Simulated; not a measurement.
Consider NbP (space group I4_1md, No. 109).

```
NbP
1.0
   -1.66024     1.66024     5.64375
    1.66024    -1.66024     5.64375
    1.66024     1.66024    -5.64375
Nb P
2 2
Cartesian
  0.00000   0.00000  11.27764
  0.00000   1.66024   2.81200
  0.00000   0.00000   4.70548
  1.66024   0.00000   1.88360
```

Cartesian axes are those of the cell as printed.

Method: PBEsol, scalar-relativistic without spin-orbit coupling.

Strains are applied to the cell and any free atomic positions relax; under biaxial strain the out-of-plane vector relaxes too; under stress the whole cell relaxes.

One change was made to it. Results:

```tsv
quantity	base	after
energy relative to the base (free energy F)	0 meV/atom	+13 meV/atom
shortest interatomic distance	2.518 Å	2.513 Å
band gap	zero	zero
```

Question: Which change produced these results?
A) tensor shear ε_yz = −2.96 %
B) biaxial strain +2.20 %, plane normal [001], relaxed out of plane
C) biaxial strain −2.50 %, plane normal [001], relaxed out of plane
D) uniaxial stress, 8 GPa tension along x

Answer: D, uniaxial stress, 8 GPa tension along x. For comparison, the energy relative to the base in the other runs: tensor shear ε_yz = −2.96 % gives +20 meV/atom; biaxial strain −2.50 %, plane normal [001], relaxed out of plane gives +24 meV/atom; biaxial strain +2.20 %, plane normal [001], relaxed out of plane gives +18 meV/atom.

Stability under load was not tested beyond the relaxation. All final runs are without spin polarisation. NbP is a semimetal, so its zero gap is a property of the material.
